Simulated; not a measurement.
Take MgS in the rock salt structure (space group Fm-3m, No. 225) as the base.

```yaml
crystal:
  lattice:
    - [0.00000, 2.61484, 2.61484]
    - [2.61484, 0.00000, 2.61484]
    - [2.61484, 2.61484, 0.00000]
  atoms:
    - { symbol: Mg, position: [0.00000, 0.00000, 0.00000] }
    - { symbol: S, position: [0.50000, 0.50000, 0.50000] }
```

Cartesian axes are those of the cell as printed.

The values are results of PBE, without spin-orbit coupling, not measurements.

Base values:

| Quantity | Result |
|---|---|
| Valley order | X along ⟨100⟩ 2.76 eV; Γ 3.60 eV |

Now apply this change: biaxial strain +0.83 %, plane normal [111], relaxed out of plane (Cartesian); in-plane vectors clamped, the third vector and the atoms free.

### Question
Estimate the effect on the in-plane stress, valley order and ratio −ε⊥/ε∥.

### Answer
The mean in-plane stress (compression positive) amounts to -1.3 GPa; the valley order (the lowest conduction-band minima on the path, energy above the VBM, named in the base's zone) goes from X along ⟨100⟩ 2.76 eV; Γ 3.60 eV to X along [001] 2.66 eV; Γ 3.43 eV; the ratio −ε⊥/ε∥ comes out as 0.52.

The levels and masses belong to the bands next to the band gap. No phonon test of stability was made.
